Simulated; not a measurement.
Defect migration in chalcopyrite CuInS2: interstitial H, charge state +1. Calculation: PBE, PAW (plane waves to 420 eV).

Settings: 64 host sites, the relaxed PBE lattice, one k-point at (0.250, 0.250, 0.250), smearing 0.05 eV, spin-restricted, no image-charge correction. No zero-point or tunnelling terms. PBE gaps are too small, and in this host the defect's levels may merge with the bands. The charge state is imposed; whether it is stable for some Fermi level was not computed. Sites that were not tried may lie lower.

Barriers: single points on a 2×2×2 k-point mesh shifted by half a step at the bands' geometries (they differ from the bands' own by up to 0.06 eV, and are uncertain by about as much).

The step: several atoms move together, H the farthest. Atoms about the jump, Cartesian Å from the middle of the jump, before and after:

```tsv
atom	x0	y0	z0	x1	y1	z1
H1	0.64	-0.60	0.04	-0.64	0.60	-0.04
S2	-0.03	0.26	-0.85	0.30	-0.08	-0.75
In3	-1.51	1.56	0.88	-2.00	2.19	1.41
S4	-2.80	-0.13	2.18	-2.83	-0.04	2.21
Cu5	1.79	-1.75	1.15	1.45	-1.42	0.79
In6	-1.50	-1.46	-2.14	-1.41	-1.41	-2.09
S7	0.00	-2.60	2.22	0.00	-2.56	2.19
Cu8	-1.40	-1.32	3.60	-1.40	-1.29	3.57
S9	-2.96	-2.77	-0.61	-2.96	-2.73	-0.62
Cu10	-4.18	-1.35	0.79	-4.16	-1.30	0.80
S11	-2.98	2.85	-0.67	-2.99	2.82	-0.78
S12	0.03	3.02	2.19	0.17	3.08	2.18
Cu13	1.48	1.54	-2.12	1.43	1.47	-2.07
```

### Question
Where do these atoms stand at the saddle point, and how high is it?

### Answer

```tsv
atom	x	y	z
H1	-0.86	-0.05	0.31
S2	0.15	-0.09	-0.60
In3	-1.85	2.08	1.26
S4	-2.80	-0.05	2.19
Cu5	1.49	-1.44	0.76
In6	-1.38	-1.43	-2.10
S7	0.03	-2.58	2.18
Cu8	-1.37	-1.31	3.55
S9	-2.94	-2.75	-0.63
Cu10	-4.13	-1.32	0.79
S11	-3.00	2.84	-0.78
S12	0.17	3.08	2.21
Cu13	1.59	1.69	-2.22
```
It lies 0.62 eV above the start and 0.11 eV above the end. The saddle point's order was not checked.
